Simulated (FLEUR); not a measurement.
# Worked example: self-consistent single point of AlNi (Pm-3m, 2 atoms in the cell) in FLEUR

Method: PBE, all-electron FLAPW (FLEUR), scalar-relativistic valence in FLEUR.

The input file:

Input of the input generator:

```
AlNi FLAPW
&input film=f /
5.4040686959 0.0000000000 0.0000000000
0.0000000000 5.4040686959 0.0000000000
0.0000000000 0.0000000000 5.4040686959
1.0
1.0 1.0 1.0

2
13 0.5000000000 0.5000000000 0.5000000000
28 0.0000000000 0.0000000000 0.0000000000

&comp jspins=1 /
&kpt div1=15 div2=15 div3=15 /
&end /
```

```xml
<?xml version="1.0" encoding="UTF-8" standalone="no"?>
<fleurInput fleurInputVersion="0.39">
   <comment>
      AlNi FLAPW                                                                                          
   </comment>
   <calculationSetup>
      <cutoffs Kmax="4.6" Gmax="18.4" GmaxXC="18.4" numbands="0"/>
      <scfLoop itmax="80" minDistance="0.00001" maxIterBroyd="15" imix="Anderson" alpha="0.05" precondParam="0.0" spinf="2.0"/>
      <coreElectrons ctail="T" frcor="F" kcrel="0" coretail_lmax="0"/>
      <xcFunctional name="pbe" relativisticCorrections="F"/>
      <magnetism jspins="1"/>
      <soc l_soc="F" theta="0.0" phi="0.0" spav="F"/>
      <expertModes spex="0" secvar="F"/>
      <geometryOptimization l_f="T" forcealpha="1.0" forcemix="BFGS" epsdisp="0.00001" epsforce="0.00001"/>
      <ldaU l_linMix="F" mixParam="0.05" spinf="1.0"/>
   </calculationSetup>
   <cell>
      <bzIntegration valenceElectrons="19.0" mode="gauss" fermiSmearingEnergy="0.00499791">
         <kPointListSelection listName="default-1"/>
         <!-- k-points included here -->
         <xi:include xmlns:xi="http://www.w3.org/2001/XInclude" href="kpts.xml"> </xi:include>
      </bzIntegration>
      <!-- symmetry operations included here -->
      <xi:include xmlns:xi="http://www.w3.org/2001/XInclude" href="sym.xml"> </xi:include>
      <bulkLattice scale="1.0">
         <bravaisMatrix>
            <row-1>    5.4040686959000004     0.0000000000000000     0.0000000000000000</row-1>
            <row-2>    0.0000000000000000     5.4040686959000004     0.0000000000000000</row-2>
            <row-3>    0.0000000000000000     0.0000000000000000     5.4040686959000004</row-3>
         </bravaisMatrix>
      </bulkLattice>
   </cell>
   <atomSpecies>
      <species name="Aluminum (Al)" element="Al" atomicNumber="13">
         <mtSphere radius="1.72" gridPoints="595" logIncrement="0.019"/>
         <atomicCutoffs lmax="8" lnonsphr="6"/>
         <electronConfig flipSpins="F">
            <coreConfig>(1s1/2) (2s1/2) (2p1/2) (2p3/2)</coreConfig>
            <valenceConfig>(3s1/2) (3p1/2) (3p3/2)</valenceConfig>
            <stateOccupation state="(3p1/2)" spinUp="0.1666666666667" spinDown="0.1666666666667"/>
            <stateOccupation state="(3p3/2)" spinUp="0.3333333333333" spinDown="0.3333333333333"/>
         </electronConfig>
         <energyParameters s="3" p="3" d="3" f="4"/>
      </species>
      <species name="Nickel (Ni)" element="Ni" atomicNumber="28">
         <mtSphere radius="2.52" gridPoints="869" logIncrement="0.014"/>
         <atomicCutoffs lmax="10" lnonsphr="8"/>
         <electronConfig flipSpins="F">
            <coreConfig>(1s1/2) (2s1/2) (2p1/2) (2p3/2) (3s1/2)</coreConfig>
            <valenceConfig>(3p1/2) (3p3/2) (4s1/2) (3d3/2) (3d5/2)</valenceConfig>
            <stateOccupation state="(3d3/2)" spinUp="1.6" spinDown="1.6"/>
            <stateOccupation state="(3d5/2)" spinUp="2.4" spinDown="2.4"/>
         </electronConfig>
         <energyParameters s="4" p="4" d="3" f="4"/>
         <lo type="SCLO" l="1" n="3" eDeriv="0"/>
      </species>
   </atomSpecies>
   <atomGroups>
      <atomGroup species="Aluminum (Al)">
         <relPos label="                   1">1.000/2.000 1.000/2.000 1.000/2.000</relPos>
         <force calculate="T" relaxXYZ="TTT"/>
      </atomGroup>
      <atomGroup species="Nickel (Ni)">
         <relPos label="                   2">.0000000000 .0000000000 .0000000000</relPos>
         <force calculate="T" relaxXYZ="TTT"/>
      </atomGroup>
   </atomGroups>
   <output dos="F" band="F" slice="F">
      <checks vchk="F" cdinf="F"/>
      <bandDOS minEnergy="-.5*Htr" maxEnergy="0.5*Htr" sigma="0.015" storeEVData="T"/>
      <vacuumDOS vacdos="F" integ="F" star="F" nstars="0" locx1="0.0" locy1="0.0" locx2="0.0" locy2="0.0" nstm="0" tworkf="0.0"/>
      <unfoldingBand unfoldBand="F" supercellX="1" supercellY="1" supercellZ="1"/>
      <plotting iplot="0" polar="F">
         <plot TwoD="T" vec1="  1.0  0.0  0.0" vec2="  0.0  1.0  0.0" vec3="  0.0  0.0  1.0" zero="  0.0  0.0  0.0" file="plot"/>
      </plotting>
      <chargeDensitySlicing numkpt="0" minEigenval="0.0" maxEigenval="0.0" nnne="0" pallst="F"/>
      <specialOutput eonly="F"/>
      <magneticCircularDichroism mcd="F" energyLo="-10.0" energyUp="0.0"/>
   </output>
  <!-- We include the file relax.xml here to enable relaxations (see documentation) -->
  <xi:include xmlns:xi="http://www.w3.org/2001/XInclude" href="relax.xml"> <xi:fallback/> </xi:include>
</fleurInput>
```

Output (repeated stretches shortened):

```
      Welcome to FLEUR        (www.flapw.de)
      MaX-Release 8.1          (www.max-centre.eu)

 ========== k-point set info ==========
 Selected k-point list: default-1
 k-point list type: mesh
 15 x 15 x 15
 Number of k points: 120

 ------------Calculation Setup---------------------------
           1           2           3           4           5           6           8          10          12          15          20          24          30          40          60         120
 Number of basis functions:          286
 Iteration:     1   Distance:      16.55790316 me/bohr^3
 Iteration:     2   Distance:      11.07140654 me/bohr^3
 Iteration:     3   Distance:       6.29000651 me/bohr^3
 Iteration:     4   Distance:       5.59231881 me/bohr^3
 Iteration:     5   Distance:       2.55018665 me/bohr^3
 Iteration:     6   Distance:       1.95455992 me/bohr^3
   [... 4 lines left out ...]
 Iteration:    11   Distance:       0.01628296 me/bohr^3
 Iteration:    12   Distance:       0.00352449 me/bohr^3
 Iteration:    13   Distance:       0.00036381 me/bohr^3
 Iteration:    14   Distance:       0.00005132 me/bohr^3
 Iteration:    15   Distance:       0.00000590 me/bohr^3
 Run finished successfully
 Stop message:
   Structural relaxation: Done

[file out, last iteration]
             iter=     16
          p o t e n t i a l   g e n e r a t o r
[...]
          integral of pseudo charge density inside the slab=        0.000000   0.000000
     coulomb potential in the interstitial region:
          density-coulomb potential integrals
          total density-coulomb potenti    -2680.3408273634
          density-effective potential integrals for spin  1
          total density-effective poten   -2.7871597548E+03
          charge density-energy density integrals
          total charge density-energy d   -8.2342591934E+01
 Updated energy parameters for spin:           1
  Atom    1 3s branch from -3.35 to  3.33 htr. ; e_l = -0.0447
  Atom    1 3p branch from -1.92 to  3.67 htr. ; e_l =  0.0851
  Atom    1 3d branch from -9.99 to  3.40 htr. ; e_l =  0.2468
  Atom    1 4f branch from -9.99 to  6.64 htr. ; e_l =  0.4087
  Atom    2 4s branch from -3.41 to  1.29 htr. ; e_l =  0.2045
  Atom    2 4p branch from -1.95 to  1.82 htr. ; e_l =  0.3435
  Atom    2 3d branch from -9.99 to  0.38 htr. ; e_l =  0.3068
  Atom    2 4f branch from -9.99 to  3.18 htr. ; e_l =  0.6625
  Atom    2 3p branch from-30.36 to -1.95 htr. ; e_l(l -1.9553
[...]
 fermi energy and band-weighting factors:
at   0.46667   0.46667   0.46667   k-weight:    0.002370
   15 eigenvalues :
   -1.954873   -1.954873   -1.954873    0.232488    0.235576    0.235576    0.350694    0.350694
    0.441348    0.461363    0.461363    0.528040    0.565076    0.565076    0.583870
   [... 2 blocks of this kind left out ...]

[...]
FERMIE:
          first approx. to ef    (T=0)  :   0.390333 htr   (energy of the highest occ. eigenvalue)
          number of occ. states  (T=0)  :       1132
          first approx. to seigv (T=0)  :  -8.200603 htr
          sum of weights of occ. states :   9.504296
          sum of semicore charge        :   0.000000 e
          fermi energy=   0.39009 har   work function= -10.61478 ev
          number of valence electrons=  19.00000
     band-weighting factor for spin=    1
     k-point=    1
   [... lines left out ...]
          total moment                 =     0.00000
 Direct bandgap for spin            1 :    3.0128972296704359E-002  Htr
   [... lines left out ...]
          0.00015702  electrons lost from core.
          total charge for spin  1=   41.000001
          interst. charge =       2.543074
          mt charge=             10.504953   27.951974
          total charge  =   41.000001
          zc=    41.000000     qfix=    1.000000
     t o t a l  e n e r g y
          sum of eigenvalues =              -998.6104618155
          density-coulomb potential int    -2680.3408273634
          density-effective potential i    -2787.1597548465
          charge density-ex.-corr.energ      -82.3425919343
          el.-nucl. inter. diff. m.t.        284.5472924800
          Madelung term for atom type:        -9.4544821939
          el.-nucl. inter. diff. m.t.       1830.4123334650
          Madelung term for atom type:        -5.3242810042
 ---->    total energy=                    -1763.7021017282 htr
 ---->    (input%tkb*entropy) TS=              0.0000000000 htr
 ---->    free energy=                     -1763.7021017282 htr
      extrapolation for T->0
 ---->    total electron energy=           -1763.7021017282 htr
 ***** TOTAL FORCES ON ATOMS *****
 TOTAL FORCE FOR ATOM TYPE=  1  X=  2.702   Y=  2.702   Z=  2.702
                       FX_TOT= 0.000000 FY_TOT= 0.000000 FZ_TOT= 0.000000
 TOTAL FORCE FOR ATOM TYPE=  2  X=  0.000   Y=  0.000   Z=  0.000
                       FX_TOT= 0.000000 FY_TOT= 0.000000 FZ_TOT= 0.000000
 Structural relaxation: Done
```

The run converged in 15 iterations. FLEUR gives forces in its relaxation mode, with a further iteration, so its stop message speaks of a relaxation.

The starting cell comes from a database of computed structures (which also holds hypothetical and non-ambient phases and stackings), without a prior relaxation at this level. Spin polarisation is off. In the smearing mode `gauss` FLEUR prints TS = 0, so the log's "free energy" is the internal energy, not a sign that the entropy term vanishes. The largest loss of charge from a core is about 0.04 electrons, more than the one shown in the shortened log. Values depend on the basis (sphere radii, cutoffs, local orbitals), which need not be converged. The log's line on a gap gives a spacing of levels on this mesh, which the program prints for metals too.

Cost on one core of a shared machine: roughly 50 s.
